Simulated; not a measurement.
## Response to strain in ZnS

The reference is ZnS in the wurtzite structure (space group P6_3mc, No. 186; a = 3.782 Å, c = 6.208 Å). Axes: x lies along a and z along c of the hexagonal cell.

Strains are applied to the cell and any free atomic positions relax; under biaxial strain the out-of-plane vector relaxes too.

Method: Kohn–Sham DFT with the PBEsol functional, run with PAW and 420 eV plane waves, no spin-orbit coupling.

Candidates:
(a) biaxial strain −2.40 %, plane normal [001], relaxed out of plane
(b) biaxial strain −1.80 %, plane normal [001], relaxed out of plane
(c) biaxial strain −3.00 %, plane normal [001], relaxed out of plane
(d) biaxial strain −1.20 %, plane normal [001], relaxed out of plane

**Question.** Order them by out-of-plane strain, highest first.

**Answer.** (c) biaxial strain −3.00 %, plane normal [001], relaxed out of plane (+1.92 %), (a) biaxial strain −2.40 %, plane normal [001], relaxed out of plane (+1.52 %), (b) biaxial strain −1.80 %, plane normal [001], relaxed out of plane (+1.13 %), (d) biaxial strain −1.20 %, plane normal [001], relaxed out of plane (+0.75 %)

Whether these cells are dynamically stable was not tested.
